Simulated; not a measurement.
Cell and atoms of amorphous In9Ga9Zn9O36H2:

```yaml
crystal:
  lattice:
    - [9.94510, 0.04942, 0.11789]
    - [0.04942, 8.81019, 0.17530]
    - [0.11789, 0.17530, 9.53293]
  atoms:
    - { symbol: In, position: [0.81170, 0.49702, 0.79144] }
    - { symbol: In, position: [0.20040, 0.05942, 0.12319] }
    - { symbol: In, position: [0.77124, 0.44482, 0.45281] }
    - { symbol: In, position: [0.98430, 0.77148, 0.62355] }
    - { symbol: In, position: [0.79110, 0.10175, 0.75242] }
    - { symbol: In, position: [0.27754, 0.63683, 0.74735] }
    - { symbol: In, position: [0.28230, 0.01070, 0.73094] }
    - { symbol: In, position: [0.10221, 0.35219, 0.60609] }
    - { symbol: In, position: [0.49721, 0.31329, 0.64104] }
    - { symbol: Ga, position: [0.99120, 0.05385, 0.42651] }
    - { symbol: Ga, position: [0.64681, 0.77557, 0.93495] }
    - { symbol: Ga, position: [0.06951, 0.37808, 0.27166] }
    - { symbol: Ga, position: [0.65742, 0.32719, 0.11421] }
    - { symbol: Ga, position: [0.98707, 0.25913, 0.97555] }
    - { symbol: Ga, position: [0.83362, 0.58106, 0.09617] }
    - { symbol: Ga, position: [0.50373, 0.08422, 0.94399] }
    - { symbol: Ga, position: [0.34549, 0.73455, 0.08427] }
    - { symbol: Ga, position: [0.80539, 0.00581, 0.13167] }
    - { symbol: Zn, position: [0.30760, 0.83153, 0.41165] }
    - { symbol: Zn, position: [0.31904, 0.36276, 0.95759] }
    - { symbol: Zn, position: [0.02770, 0.76278, 0.27954] }
    - { symbol: Zn, position: [0.54258, 0.08062, 0.32348] }
    - { symbol: Zn, position: [0.03957, 0.82098, 0.95602] }
    - { symbol: Zn, position: [0.60607, 0.71864, 0.27085] }
    - { symbol: Zn, position: [0.57275, 0.88123, 0.62729] }
    - { symbol: Zn, position: [0.40401, 0.47686, 0.36296] }
    - { symbol: Zn, position: [0.28396, 0.18245, 0.40309] }
    - { symbol: O, position: [0.32038, 0.39246, 0.73707] }
    - { symbol: O, position: [0.47116, 0.26110, 0.42628] }
    - { symbol: O, position: [0.96514, 0.56221, 0.24140] }
    - { symbol: O, position: [0.88891, 0.93208, 0.30172] }
    - { symbol: O, position: [0.53861, 0.53268, 0.51209] }
    - { symbol: O, position: [0.14140, 0.84060, 0.78017] }
    - { symbol: O, position: [0.35923, 0.01080, 0.28515] }
    - { symbol: O, position: [0.09950, 0.57343, 0.65812] }
    - { symbol: O, position: [0.70045, 0.07931, 0.95821] }
    - { symbol: O, position: [0.95467, 0.28951, 0.78440] }
    - { symbol: O, position: [0.65941, 0.56419, 0.93907] }
    - { symbol: O, position: [0.32306, 0.58783, 0.95809] }
    - { symbol: O, position: [0.97490, 0.04500, 0.02136] }
    - { symbol: O, position: [0.13381, 0.32882, 0.07259] }
    - { symbol: O, position: [0.83434, 0.36646, 0.03999] }
    - { symbol: O, position: [0.49329, 0.27451, 0.03935] }
    - { symbol: O, position: [0.90519, 0.99731, 0.59625] }
    - { symbol: O, position: [0.49567, 0.08190, 0.73368] }
    - { symbol: O, position: [0.70998, 0.85613, 0.76336] }
    - { symbol: O, position: [0.94884, 0.30891, 0.44028] }
    - { symbol: O, position: [0.92577, 0.65083, 0.92944] }
    - { symbol: O, position: [0.68444, 0.49976, 0.24455] }
    - { symbol: O, position: [0.82590, 0.61322, 0.59185] }
    - { symbol: O, position: [0.17039, 0.81956, 0.11701] }
    - { symbol: O, position: [0.10392, 0.15350, 0.29362] }
    - { symbol: O, position: [0.73603, 0.79382, 0.11416] }
    - { symbol: O, position: [0.38447, 0.80736, 0.61088] }
    - { symbol: O, position: [0.70812, 0.31533, 0.66090] }
    - { symbol: O, position: [0.40806, 0.68251, 0.26701] }
    - { symbol: O, position: [0.70286, 0.15649, 0.23086] }
    - { symbol: O, position: [0.47838, 0.86559, 0.99250] }
    - { symbol: O, position: [0.18121, 0.13439, 0.57773] }
    - { symbol: O, position: [0.62994, 0.88309, 0.41838] }
    - { symbol: O, position: [0.30190, 0.11104, 0.93330] }
    - { symbol: O, position: [0.10992, 0.84864, 0.44291] }
    - { symbol: O, position: [0.21640, 0.41421, 0.38796] }
    - { symbol: H, position: [0.72886, 0.90231, 0.40408] }
    - { symbol: H, position: [0.52021, 0.62844, 0.55836] }
```

Method: PBE, scalar-relativistic without spin-orbit coupling (plane waves to 420 eV, PAW). Neutral PBE cell, which sets geometry, pressure and energy: sampling: a 2×2×2 Γ-centred mesh; Fermi-Dirac width 0.02 eV; no spin polarisation. The usual formal charges leave 2 electrons over, so the level spacing at the Fermi energy parts defect or band states and needn't be the band gap.

A CHGNet melt-quench gave the starting glass, which DFT then relaxed. O atoms were pushed apart under 1.9 Å during the dynamics, to hinder bonds among them. The hot cell started wider than the set density and was brought back towards it in steps. It is the lowest in DFT energy of 2 quenches. It is a model cell: composition and starting density were chosen by hand, and all elements were melted together. No dispersion term was used. Its density started from a set value of 5.64 and ended at 5.62 g/cm³. Cooling (nominally 280 K/ps over its main leg) ran many orders faster than in experiment, which tends to leave more defects and strain. Values belong to this one cell and scatter from quench to quench. Volume and shape were free in the relaxation.

Task: Give the pressure, the energy against reference phases and the spacing of the highest filled and lowest empty levels.

Result: 
The pressure on a 2×2×2 Γ-centred mesh is 0.20 GPa. The largest force and stress component on that mesh (the relaxation ran on the zone centre alone) is 0.16 eV/Å and 0.2 GPa and the energy relative to spinel ZnGa2O4 + bixbyite In2O3 + wurtzite ZnO + H2 gas (lowest mix at this level among the phases computed, not always the ambient ones) comes out as 0.152 eV/atom. The level spacing at the Fermi energy on a 2×2×2 Γ-centred mesh (PBE) comes out as within the smearing (under twice its width).

Task: At PBE and the zone centre, how localised are the states just below and above the Fermi level (participation number: the atoms over which a state spreads)?

Result: The highest filled state is spread over 58.0 atoms' worth, largest on In3, with weights by element (charge in smoothed Voronoi cells) O 0.49, In 0.22, Zn 0.14. The lowest empty state is spread over 29.7 atoms' worth, largest on In3, with weights by element (charge in smoothed Voronoi cells) O 0.57, In 0.31, Zn 0.07.

The spare electrons fill defect levels or the bottom of the conduction band, and the levels at the Fermi energy are partly filled.

Neighbours within In-In 3.12 Å, In-Ga 2.90 Å, In-Zn 2.90 Å, In-O 2.74 Å, In-H 2.08 Å, Ga-Ga 2.68 Å, Ga-Zn 2.68 Å, Ga-O 2.42 Å, Ga-H 1.84 Å, Zn-Zn 2.68 Å, Zn-O 2.40 Å, Zn-H 1.84 Å, O-O 1.58 Å, O-H 1.16 Å, H-H 0.90 Å count as bonded. Two cations that share two anions don't count as bonded, nor two that share one unless they lie closer than In-In 3.04 Å, In-Ga 2.82 Å, In-Zn 2.82 Å, Ga-Ga 2.61 Å, Ga-Zn 2.61 Å, Zn-Zn 2.61 Å.
